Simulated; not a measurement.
Consider the following.

```yaml
crystal:
  lattice:
    - [0.00000, 2.35177, 2.35177]
    - [2.35177, 0.00000, 2.35177]
    - [2.35177, 2.35177, 0.00000]
  atoms:
    - { symbol: Co, position: [0.25000, 0.25000, 0.25000] }
    - { symbol: Be, position: [0.00000, 0.00000, 0.00000] }
```

Spin-polarised, with starting moments of sign Co+ Be0.

Computed with PBE, without spin-orbit coupling. Settings: 17×17×17 k-points, 0.05 eV Fermi–Dirac smearing.

Q: Predict the band gap and largest site moment.

A: The band gap is zero and the largest site moment is 0.9 μB.

Other magnetic orders were not ruled out. Swap products start from the parent's structure and symmetry; they can be hypothetical, and stability was not tested.
